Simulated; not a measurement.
Starting structure for a constructed model of the (111) surface of fcc Pt, p(2x2) layer of I, one a cell, on the site that continues the host's stacking (bottom of the slab: a bare face, its two planes held).

```
CELL_PARAMETERS angstrom
      5.61443     0.00000     0.00000
     -2.80721     4.86224     0.00000
      0.00000     0.00000    30.00000
ATOMIC_POSITIONS crystal
  Pt 0.16667 0.83333 0.26952
  Pt 0.16667 0.33333 0.26952
  Pt 0.66667 0.83333 0.26952
  Pt 0.66667 0.33333 0.26952
  Pt 0.33333 0.66667 0.34592
  Pt 0.33333 0.16667 0.34592
  Pt 0.83333 0.66667 0.34592
  Pt 0.83333 0.16667 0.34592
  Pt 0.50000 0.50000 0.42232
  Pt 0.50000 0.00000 0.42232
  Pt 0.00000 0.50000 0.42232
  Pt 0.00000 0.00000 0.42232
  Pt 0.66667 0.33333 0.49873
  Pt 0.66667 0.83333 0.49873
  Pt 0.16667 0.33333 0.49873
  Pt 0.16667 0.83333 0.49873
  Pt 0.83333 0.16667 0.57513
  Pt 0.83333 0.66667 0.57513
  Pt 0.33333 0.16667 0.57513
  Pt 0.33333 0.66667 0.57513
  Pt 0.00000 0.00000 0.65153
  Pt 0.00000 0.50000 0.65153
  Pt 0.50000 0.00000 0.65153
  Pt 0.50000 0.50000 0.65153
  I  0.16667 0.83333 0.73048
```

Level of theory: PBE (plane waves to 420 eV, PAW).

Slab: 25 atoms, 13.8 Å thick at the start; k 8x8x1, smearing 0.1 eV, dipole-corrected; 8 atoms held, the rest relaxed; held to the start's symmetry, so lower structures may exist; no spin, no spin-orbit, no U. Held atoms (counted from 1): 1, 2, 3, 4, 5, 6, 7, 8.

### Question
Which atoms move most when this structure relaxes, how far, and what energy is gained?

### Answer
the energy falls by 0.16 eV. It is one candidate, not shown to be the stable structure of the face. Moves over a fifth of the largest (Å, atoms counted from 1):

| atom | Δx | Δy | Δz |
|---|---|---|---|
| I25 | 0.00 | 0.00 | -0.19 |
| Pt24 | 0.00 | 0.00 | -0.07 |
| Pt17 | 0.00 | 0.00 | 0.05 |
| Pt18 | 0.00 | 0.00 | -0.04 |
| Pt19 | 0.00 | -0.01 | -0.04 |
| Pt20 | 0.00 | 0.00 | -0.04 |
| Pt21 | -0.04 | 0.02 | 0.02 |
| Pt22 | 0.00 | -0.04 | 0.02 |
| Pt23 | 0.04 | 0.02 | 0.02 |

Path of the relaxation:

```csv
step,E − E_final (eV),largest force component (eV/Å)
1,0.161,0.784
2,0.026,0.399
3,0.012,0.401
4,0.001,0.079
5,0.000,0.017
```
